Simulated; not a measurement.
Output of an unnamed-code run (abridged):

```
WARN basis.ecutwfc = 420 eV, the default
WARN dft: RAYON_NUM_THREADS=1 ignored (pool sized by the plan → 1); use --threads N
Pseudopotentials: kind: paw
Pseudopotential: Sr, paw, valence charge 10
Crystal: 2 atoms, lattice volume = 286.696 Å³
Basis set: ecut = 420 eV, 5603 PW (Γ), exchange–correlation on 60×90×216 points (8 copies of the dense FFT grid, shifted against one another)
Bands: 14, of which v1, the nominal top of the filled ones, is band 10 counted from 1 (9 counted from 0)
Symmetry: 16 space group operations
Space group: P4/nmm (ITA 129), of the structure as read, at distance tolerance 6.6e-5 Å
k-points: 10 of 49
Initial density: superposition of atomic densities (neutral atoms: chi_scale 0, normalization atom)
Initial wavefunctions: pseudopotential atomic-orbital guess
Eigensolver: davidson
Functional: x = pbe(κ = 0.804, μ = 0.2195149727645171), c = pbe(β = 0.06672455060314922)
SCF iter   1: F=—  HF=-7088.052856 eV  |F-HF|=—  |Δ(HF+E_count)|=         —  Δρ=7.37e-3  dr2=1.83e0  ethr=3.10e-3  ⟨swp⟩=13.0  Hψ=1190  notcnv=0
all-band conjugate gradients solve this SCF's bands
preconditioner: auto → LDOS
SCF iter   2: F=—  HF=-7087.703085 eV  |F-HF|=—  |Δ(HF+E_count)|=   3.50e-1  S|Δr|=    0.00e0  Δρ=4.13e-3  dr2=2.82e-1  ethr=3.10e-3  ⟨swp⟩=4.6  Hψ=390  notcnv=0
SCF iter   3: F=—  HF=-7087.670177 eV  |F-HF|=—  |Δ(HF+E_count)|=   3.29e-2  S|Δr|=    0.00e0  Δρ=1.84e-3  dr2=5.49e-2  ethr=1.41e-3  ⟨swp⟩=3.1  Hψ=288  notcnv=0
SCF iter   4: F=—  HF=-7087.661592 eV  |F-HF|=—  |Δ(HF+E_count)|=   8.58e-3  S|Δr|=    0.00e0  Δρ=4.79e-4  dr2=3.99e-3  ethr=2.75e-4  ⟨swp⟩=2.9  Hψ=229  notcnv=0
SCF iter   5: F=—  HF=-7087.661321 eV  |F-HF|=—  |Δ(HF+E_count)|=   2.71e-4  S|Δr|=    0.00e0  Δρ=1.09e-4  dr2=6.88e-5  ethr=1.99e-5  ⟨swp⟩=2.5  Hψ=210  notcnv=0
SCF iter   6: F=—  HF=-7087.661348 eV  |F-HF|=—  |Δ(HF+E_count)|=   2.66e-5  S|Δr|=    0.00e0  Δρ=2.74e-5  dr2=1.45e-5  ethr=3.44e-7  ⟨swp⟩=2.3  Hψ=244  notcnv=0
SCF iter   7: F=-7087.661346 eV  HF=-7087.661346 eV  |F-HF|=3.61e-8  |Δ(HF+E_count)|=   1.71e-6  S|Δr|=    0.00e0  Δρ=4.87e-6  dr2=9.66e-8  ethr=5.00e-10  ⟨swp⟩=10.0  Hψ=1070  notcnv=0
SCF 1 converged in 7 iterations: F = -7087.661346 eV  dr2 = 9.66e-8
SCF converged after 7 iterations
Stability not checked (fill_not_monotonic)
Free energy (F): -7087.661346 eV
Harris-Foulkes:  -7087.661346 eV  (|F-HF|=3.61e-8)
Internal energy: -7087.663389 eV  (E = F + TS)
E sigma→0 (E₀):  -7087.661857 eV
Entropy (-TS):   0.002044 eV (1.022 meV/atom)
Fermi energy:    0.644953 eV
Step filling:    the computed levels leave a gap of 0.1232 eV = 2.5 smearing widths
--- Per-component energies (eV) ---
  E_band       = -368.977696
  E_kinetic    = 454.821176
  E_local      = -3522.220508  (includes V_loc(G=0)·N_el)
  E_nonlocal   = 468.179540
  E_hartree    = 1309.112953
  E_xc         = -344.679493
  E_vxc        = -303.277717  (∫ρ·V_xc dr)
  E_paw        = -5380.667631  (= ΣΔE_a)
  E_vpaw       = -84.708952  (= ΣTr[D̂ρ^β])
  E_aug_tail   = -0.000028  (compensation charges beyond the density's cutoff)
  E_ewald      = -72.209400
  E_smearing   = 0.002044  (= −TS)
  E_closure    = -0.000000  (closes the sum)
  Σ components = -7087.661346   (vs F -7087.661346, Δ=0.00e0)
--- Forces (eV/Å), atoms counted from 1 ---
  atom   1  Sr     0.00000000     0.00000000    -0.23814948
  atom   2  Sr     0.00000000     0.00000000     0.23814948
  max |Σ_I F_I| component: 2.78e-17 eV/Å
--- Stress (GPa, compression-positive) ---
       -0.552116       0.000000      -0.000000
       -0.000000      -0.552116      -0.000000
       -0.000000      -0.000000      -0.392225
  P = ⅓ Tr σ = -0.4988 GPa (-4.988 kbar)
  The stress holds the Pulay correction. Without it, at fixed plane waves, as pw.x and ABINIT print it: P = -0.4992 GPa
--- Band table (eV; the first three rows and the last of 10) ---
  k-point 0: bands = ["-36.4707", "-36.4637", "-18.5157", "-18.4429", "-18.3809", "-18.3809", "-18.3511", "-18.3511", "-2.3832", "-0.9650", "0.9159", "1.2157", "1.3024", "2.1325"]
  k-point 1: bands = ["-36.4698", "-36.4634", "-18.5120", "-18.4486", "-18.3908", "-18.3782", "-18.3662", "-18.3513", "-2.1862", "-0.7810", "0.9891", "1.2048", "1.4054", "2.1544"]
  k-point 2: bands = ["-36.4674", "-36.4630", "-18.5037", "-18.4664", "-18.4089", "-18.3986", "-18.3714", "-18.3527", "-1.6328", "-0.2998", "0.9470", "1.1468", "1.7062", "2.0692"]
  k-point 9: bands = ["-36.4612", "-36.4609", "-18.4722", "-18.4650", "-18.4553", "-18.4486", "-18.4098", "-18.4097", "0.2680", "0.5808", "1.1420", "1.1846", "1.8656", "2.2643"]
```

The structure:

```xyz
2
Lattice="4.3670 0.0000 0.0000 -4.3670 4.3670 0.0000 0.0000 0.0000 15.0336" Properties=species:S:1:pos:R:3 pbc="T T T"
Sr     0.0000     0.0000     9.0336
Sr     2.1835     2.1835     6.0000
```

Task: What input produced this log?

Result: Other spellings and defaults could give the same log, and not every line can be read from it. The input that was run (DFT, PBE, plane waves, PAW files):

Unnamed-code input:
```yaml
# Sr
crystal:
  lattice:
    - [4.36695900, 0.00000000, 0.00000000]
    - [-4.36695900, 4.36695900, 0.00000000]
    - [0.00000000, 0.00000000, 15.03360000]
  atoms:
    - { symbol: Sr, position: [0.00000000, 0.00000000, 0.60089400] }
    - { symbol: Sr, position: [1.00000000, 0.50000000, 0.39910600] }
kpoints:
  mp_grid: { grid: [7, 7, 1] }
hamiltonian:
  xc: pbe
  pseudopotentials: { paw: { folder: ./paw }, kind: paw }
scf:
  occupations: { method: methfessel_paxton, width: 0.05 }
output:
  forces: true
  eigenvalues: true
  stress: true
```

The starting cell comes from a database of computed structures (which also holds hypothetical and non-ambient phases and stackings), without a prior relaxation at this level. The slab is cut from that crystal, and its faces are unrelaxed. Its lattice was rescaled in the plane by a random factor within 2.5 % of one.

The unnamed code is a quantum-chemistry and plane-wave program.
